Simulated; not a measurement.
The reference is HgSe in the zinc blende structure (space group F-43m, No. 216).

```xyz
2
Lattice="0.0000 3.1300 3.1300 3.1300 0.0000 3.1300 3.1300 3.1300 0.0000" Properties=species:S:1:pos:R:3 pbc="T T T"
Hg     0.0000     0.0000     0.0000
Se     4.6950     4.6950     4.6950
```

Cartesian axes are those of the cell as printed.

The values are results of PBE (plane waves to 420 eV, PAW, no spin-orbit coupling), not measurements.

Strains are applied to the cell and any free atomic positions relax; under biaxial strain the out-of-plane vector relaxes too.

One change was made to it. Results:

| quantity | base | after |
|---|---|---|
| shortest interatomic distance | 271.1 pm | 272.4 pm |
| energy relative to the base (free energy F) | 0 meV/atom | +4.1 meV/atom |

Problem. What was done to the base?
A. biaxial strain +2.50 %, plane normal [001], relaxed out of plane
B. biaxial strain −2.00 %, plane normal [001], relaxed out of plane
C. biaxial strain −3.00 %, plane normal [001], relaxed out of plane
D. biaxial strain +1.00 %, plane normal [001], relaxed out of plane

Solution. A, biaxial strain +2.50 %, plane normal [001], relaxed out of plane. For comparison, the energy relative to the base in the other runs: biaxial strain −2.00 %, plane normal [001], relaxed out of plane gives +2.8 meV/atom; biaxial strain +1.00 %, plane normal [001], relaxed out of plane gives +0.7 meV/atom; biaxial strain −3.00 %, plane normal [001], relaxed out of plane gives +6.5 meV/atom.

Whether these cells are dynamically stable was not tested. The final runs are not spin-polarised.

The program is an electronic-structure code.
